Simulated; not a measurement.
The structure below was relaxed with r2SCAN+rVV10 (PAW, no SOC), at pressure 22.5 GPa.

```xyz
3
Lattice="3.1815 0.0000 0.0000 -1.5908 2.7553 0.0000 0.0000 0.0000 5.2509" Properties=species:S:1:pos:R:3 pbc="T T T"
Ta     0.0000     0.0000     0.0000
S      0.0000     1.8368     1.5479
S      1.5908     0.9184     3.7029
```

Find the space group and the Wyckoff positions.

Space group P-3m1 (No. 164); a = b = 3.182 Å, c = 5.251 Å, α = β = 90.00°, γ = 120.00°

```csv
atom,site,symmetry,x,y,z
Ta,1a,-3m.,0.0000,0.0000,0.0000
S,2d,3m.,0.3333,0.6667,0.2948
```

Describe the coordination.

The crystal has 3 atoms in its conventional cell. Cell: a = 3.1815 Å, b = 3.1815 Å, c = 5.2509 Å, α = 90.00°, β = 90.00°, γ = 120.00°. Ta has 6 S at 2.402 Å (octahedral). S is coordinated by 3 Ta at 2.402 Å (trigonal pyramidal). (Neighbours: up to the widest gap in distance over summed covalent radii, below 1.35, at either atom; cation-cation and far metal-metal contacts left out.)

Load acts through the strain it causes; cell and atoms are relaxed under it. No phonon test of stability was made. Competing high-pressure phases were not computed. All final runs are without spin polarisation. The cell was made from TaS2 in the CdI2 type structure (space group P-3m1, No. 164; layered, stacked along the Cartesian z axis) by this change: pressure 22.5 GPa.
